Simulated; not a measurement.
**Response to strain in PbO2**

Consider PbO2 in the rutile structure (space group P4_2/mnm, No. 136).

```
PbO2
1.0
    4.99830     0.00000     0.00000
    0.00000     4.99830     0.00000
    0.00000     0.00000     3.41149
Pb O
2 4
Direct
  0.00000   0.00000   0.00000
  0.50000   0.50000   0.50000
  0.30762   0.30762   0.00000
  0.80762   0.19238   0.50000
  0.19238   0.80762   0.50000
  0.69238   0.69238   0.00000
```

Cartesian axes are those of the cell as printed.

Strains are applied to the cell and any free atomic positions relax.

Computed with PBEsol/PAW, without spin-orbit coupling.

Notes on the quantities. energy relative to the base: free energy F; pressure: mean of the normal stresses, compression positive.

| case | energy relative to the base | shortest interatomic distance | pressure |
|---|---|---|---|
| base | 0 meV/atom | 2.174 Å | 0.0 GPa |
| uniaxial strain ε_zz = −3.00 % | +11 meV/atom | 2.148 Å | 5.5 GPa |
| uniaxial strain ε_zz = −2.40 % | +7.1 meV/atom | 2.154 Å | 4.3 GPa |
| uniaxial strain ε_zz = −1.80 % | +4.0 meV/atom | 2.161 Å | 3.1 GPa |
| uniaxial strain ε_zz = −1.20 % | +1.7 meV/atom | 2.168 Å | 2.1 GPa |
| uniaxial strain ε_zz = −0.60 % | +0.5 meV/atom | 2.173 Å | 1.0 GPa |

A case with no gap was solved on a k-mesh chosen for an insulator, which is coarse for it. No phonon test of stability was made. All final runs are without spin polarisation.
